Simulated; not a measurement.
## Al₃V (space group I4/mmm, No. 139; a cell from a computed database, its experimental status unchecked)

Space group I4/mmm (No. 139); a = 3.7384 Å, b = 3.7384 Å, c = 8.2463 Å, α = 90.00°, β = 90.00°, γ = 90.00°

```json
[
 {"atom": "Al", "site": "2b", "symmetry": "4/mmm", "x": "0.0000", "y": "0.0000", "z": "0.5000"},
 {"atom": "Al", "site": "4d", "symmetry": "-4m2", "x": "0.0000", "y": "0.5000", "z": "0.2500"},
 {"atom": "V", "site": "2a", "symmetry": "4/mmm", "x": "0.0000", "y": "0.0000", "z": "0.0000"}
]
```
(The calculation used a cell of 4 atoms; values per cell refer to that cell.)

Level of theory: PBEsol/PAW, without spin-orbit coupling. Γ-centred 17×17×17 mesh, Fermi–Dirac width 0.05 eV.

```json
{
 "volume_per_atom": "14.41 Å³",
 "density": "3.80 g/cm³",
 "band_gap": "zero",
 "total_energy": "-1115.012 eV/atom (σ→0; compares only within this code and set-up)"
}
```

No phonon test of stability was made. Seeded moments were not kept for the base. The final runs are not spin-polarised.
